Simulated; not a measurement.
A15 V3Si (cubic form, which distorts at low temperature) was calculated with r²SCAN (PAW).

The run printed, among other lines:

```
Crystal: 8 atoms, lattice volume = 108.493 Å³
Basis set: ecut = 560 eV, 3239 PW (Γ), exchange–correlation on 120×120×120 points (27 copies of the dense FFT grid, shifted against one another)
Bands: 52, of which v1, the nominal top of the filled ones, is band 43 counted from 1 (42 counted from 0)
Symmetry: 48 space group operations
Space group: Pm-3n (ITA 223), of the structure as read, at distance tolerance 4.8e-5 Å
k-points: 84 of 1728
Functional: x = r2scan, c = r2scan; τ floored in thin density (d = 2e-4 eV/Å³)
SCF iter   1: F=—  HF=-18784.273194 eV  |F-HF|=—  |Δ(HF+E_count)|=         —  Δρ=1.68e-2  dr2=2.48e-1  dr2_τ=1.34e-1
SCF iter   2: F=—  HF=-18784.418395 eV  |F-HF|=—  |Δ(HF+E_count)|=   1.45e-1  Δρ=3.75e-3  dr2=9.18e-3  dr2_τ=1.78e-3
  ...
SCF iter   7: F=—  HF=-18784.422863 eV  |F-HF|=—  |Δ(HF+E_count)|=   5.21e-7  Δρ=5.56e-6  dr2=1.66e-8  dr2_τ=1.91e-9
SCF iter   8: F=-18784.422863 eV  HF=-18784.422863 eV  |F-HF|=3.64e-11  |Δ(HF+E_count)|=   5.52e-9  Δρ=7.67e-7  dr2=5.61e-10  dr2_τ=3.08e-11
SCF 1 converged in 8 iterations: F = -18784.422863 eV  dr2 = 5.61e-10
SCF converged after 8 iterations
Free energy (F): -18784.422863 eV
Internal energy: -18784.317715 eV  (E = F + TS)
E sigma→0 (E₀):  -18784.370289 eV
Fermi energy:    14.989180 eV
--- Forces (eV/Å), atoms counted from 1 ---
  atom   1  V      0.00000000    -0.00000000    -0.00000000
  atom   2  V     -0.00000000     0.00000000    -0.00000000
  atom   3  V      0.00000000     0.00000000    -0.00000000
  atom   4  V      0.00000000     0.00000000     0.00000000
  atom   5  V     -0.00000000     0.00000000    -0.00000000
  atom   6  V     -0.00000000     0.00000000    -0.00000000
  atom   7  Si    -0.00000000     0.00000000    -0.00000000
  atom   8  Si    -0.00000000     0.00000000     0.00000000
--- Stress (GPa, compression-positive) ---
      -10.614182       0.000000       0.000000
        0.000000     -10.614182       0.000000
        0.000000      -0.000000     -10.614182
  P = ⅓ Tr σ = -10.6142 GPa (-106.142 kbar)
```

Q: Write an input file that produces this run.

A: This is not unique; one that fits is 
Input:
```yaml
crystal:
  lattice:
    - [4.7694394167, 0.0, 0.0]
    - [0.0, 4.7694394167, 0.0]
    - [0.0, 0.0, 4.7694394167]
  atoms:
    - { symbol: V, position: [0.25, 0.0, 0.5] }
    - { symbol: V, position: [0.5, 0.25, 0.0] }
    - { symbol: V, position: [0.5, 0.75, 0.0] }
    - { symbol: V, position: [0.75, 0.0, 0.5] }
    - { symbol: V, position: [0.0, 0.5, 0.75] }
    - { symbol: V, position: [0.0, 0.5, 0.25] }
    - { symbol: Si, position: [0.5, 0.5, 0.5] }
    - { symbol: Si, position: [0.0, 0.0, 0.0] }
basis:
  ecutwfc: 560
  ecutrho_ratio: 4
  xc_grid: 3
kpoints:
  mp_grid: { grid: [12, 12, 12] }
hamiltonian:
  xc: r2scan
  dispersion: none
  pseudopotentials: { kind: paw }
scf:
  occupations: { method: fermi_dirac, width: 0.05 }
  convergence: { dr2_threshold: 0.0000000008 }
output:
  forces: true
  stress: true
  eigenvalues: true
```

The cell is one volume of an energy–volume scan, off the minimum.

The PAW data were made under PBE.

Note: symmetry holds this phase in the static calculation, where it need not be a minimum.
